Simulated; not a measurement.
Functionals compared on SiH3 on monolayer 1H MoS2, one in a 3x3 cell, started at the site 'top S', in the program (plane waves, PAW). The structure was relaxed with PBE; the other rows are single points on it, each with its references at the same level. Cutoff 420 eV (500 eV for r2SCAN). The points keep PBE's geometry, so the relaxation of a polaron and the settling of charge on one site are left out.

Host crystal: monolayer 1H MoS2, with a band gap (PBE, scalar-relativistic without spin-orbit coupling).

Set-up: 31 atoms; mesh 2x2x1; 0.01 eV smearing; dipole correction on; 1 atoms held, the rest relaxed; no symmetry held; spin-polarised, no spin-orbit, no U, no dispersion correction. The starting moment vanished. At the end it is bonded to S. In PBE it is, or lies within 0.03 eV of, the lowest of the starts that converged. These notes are the PBE run's. RPBE: The program's check for a lower electronic state was not made. r2SCAN: The program's check for a lower electronic state was not made. Adsorption energies are against SiH4(g) − ½ H2(g). A negative adsorption energy means that the adsorbate is more stable on the surface than in its reference.

```
functional  adsorption energy (eV)  magnetic moment of the cell (μB)  rough cost of the single point
----------  ----------------------  --------------------------------  ------------------------------
PBE                           1.36                              0.00                               –
RPBE                          1.63                              0.00          roughly 3 core-minutes
r2SCAN                  (withheld)                              0.00    very roughly 10 core-minutes
```

**Question.** Complete the blanks.

**Answer.** 
- r2SCAN, adsorption energy (eV): 1.21

The program is a quantum-chemistry and plane-wave code.
